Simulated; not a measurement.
A constructed model of the (100) surface of bcc Fe, ferromagnetic (the Cr layer was started well outside its bonding distance and moved in by about 0.58 Å, so the energy released is mostly that of this start), a pseudomorphic layer of Cr in the host's stacking (bottom of the slab: a bare face, its two planes held)

These are PBE (plane waves to 420 eV, PAW) values and carry that method's errors.

Slab: 7 atoms, 9.1 Å thick at the start (thin: gaps and levels are the slab's own); k 13x13x1, smearing 0.1 eV, dipole-corrected; 2 atoms held, the rest relaxed; symmetry of the start imposed; spin-polarised, ending with the Cr moment opposed to the Fe moments; orders that need a larger cell were not tried, no spin-orbit, no U. It is one candidate, not shown to be the stable structure of the face.

```yaml
work_function_of_the_top_face: 3.88 eV
energy_released_by_relaxation: 0.60 eV
magnetic_moment_of_the_cell: 11.13 μB
cost: about 8 core-minutes (a rough figure)
```
